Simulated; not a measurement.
Surface: C(100) 2x1 dimer surface, 2 rows of 3 dimers, 6 layers, bottom layer H-capped and fixed, every top atom capped by H; cell 10.1 x 7.5 Å; about 4 Å thick over the host's atoms, 24 atoms held. All values below come from PBE-D3(BJ) (plane waves to 420 eV, PAW). Sampling: 1x2x1 k points. The slab states were run without spin polarisation. A thicker slab, a larger cell or a denser mesh can move such energies by a tenth of an eV or more. All energies are electronic energies at 0 K, without vibrations. Each state was relaxed from one prepared geometry.

One SiF4 a cell is brought to C(100)-2x1:H. Relaxed result near the molecule:

```
atom    x (Å)  y (Å)   z (Å)
------  -----  -----  ------
H(30)   3.134  3.143   7.372
H(62)   8.163  0.628   7.371
H(63)   5.666  0.627   7.370
H(78)   8.167  3.145   7.369
H(79)   5.654  3.147   7.360
H(95)   5.669  5.659   7.371
Si(a0)  6.159  2.773  10.289
F(a1)   4.775  2.264   9.728
F(a2)   6.126  2.717  11.866
F(a3)   7.323  1.848   9.763
F(a4)   6.408  4.262   9.831
```

Task: What is the adsorption energy against the free SiF4 and the slab before, and how much of it is dispersion?

Result: -0.20 eV (negative: bound); the D3 term gives -0.21 eV of it. Its closest contacts to the rest of the cell: F(a1)...H(79) 2.68 Å, F(a3)...H(62) 2.81 Å, F(a4)...H(79) 2.81 Å.
